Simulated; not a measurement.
Input:

End structure of GeH3 on the (100) surface of germanium (p(2x2) alternately buckled dimers; a constructed slab, bottom: dihydride, held), one in a cell of 66 Å², started at the site 'over Ge at depth 1.6 Å':

```
CELL_PARAMETERS angstrom
      8.14587     0.00000     0.00000
      0.00000     8.14587     0.00000
      0.00000     0.00000    30.50000
ATOMIC_POSITIONS crystal
  Ge 0.25000 0.00000 0.34812
  Ge 0.75000 0.00000 0.34812
  Ge 0.25000 0.50000 0.34812
  Ge 0.75000 0.50000 0.34812
  Ge 0.25000 0.25000 0.39534
  Ge 0.75000 0.25000 0.39534
  Ge 0.25000 0.75000 0.39534
  Ge 0.75000 0.75000 0.39534
  Ge 0.99798 0.25025 0.44210
  Ge 0.50202 0.24975 0.44210
  Ge 0.99798 0.74975 0.44210
  Ge 0.50202 0.75025 0.44210
  Ge 0.99146 0.00000 0.48903
  Ge 0.50156 0.00000 0.48925
  Ge 0.99844 0.50000 0.48925
  Ge 0.50854 0.50000 0.48903
  Ge 0.24647 0.99998 0.53360
  Ge 0.74687 0.00000 0.53907
  Ge 0.25398 0.49997 0.53378
  Ge 0.75322 0.49998 0.53872
  Ge 0.25002 0.24940 0.57952
  Ge 0.74640 0.25087 0.58697
  Ge 0.25003 0.75056 0.57952
  Ge 0.74638 0.74912 0.58696
  Ge 0.00742 0.24850 0.63083
  Ge 0.48792 0.26604 0.63190
  Ge 0.00736 0.75165 0.63082
  Ge 0.48794 0.73397 0.63190
  Ge 0.10024 0.00005 0.67159
  Ge 0.40903 0.00000 0.66417
  Ge 0.13270 0.50011 0.65955
  Ge 0.43041 0.50001 0.68595
  H  0.39806 0.00000 0.31517
  H  0.10194 0.00000 0.31517
  H  0.89806 0.00000 0.31517
  H  0.60194 0.00000 0.31517
  H  0.39806 0.50000 0.31517
  H  0.10194 0.50000 0.31517
  H  0.89806 0.50000 0.31517
  H  0.60194 0.50000 0.31517
  Ge 0.00204 0.99999 0.74768
  H  0.06899 0.15073 0.77246
  H  0.81278 0.00680 0.74800
  H  0.05783 0.84248 0.77139
```

Model: 44-atom slab, 11.3 Å thick at the start with caps and adatoms under the adsorbate (thin: gaps and levels are the slab's own), 3x3x1 mesh, Fermi-Dirac 0.01 eV, dipole correction, 24 atoms held, the rest relaxed; no symmetry held; spin-polarised, no spin-orbit, no U, no dispersion correction. The slab shows no gap over 0.04 eV on its mesh. The starting moment vanished. At the end it is bonded to Ge. In PBE it is, or lies within 0.03 eV of, the lowest of the starts that converged.

A negative adsorption energy means that the adsorbate is more stable on the surface than in its reference.

### Question
Predict the change of the work function from PBE run with an electronic-structure code.

### Answer
-0.36 eV

### Question
Estimate the adsorption energy against GeH4(g) − ½ H2(g) that PBE returns for this input.

### Answer
-0.49 eV

### Question
Predict the change of the step from the bottom to the top vacuum level, against the clean slab from PBE.

### Answer
-0.060 eV

### Question
Estimate the work function of the top face that PBE returns for this input.

### Answer
4.18 eV
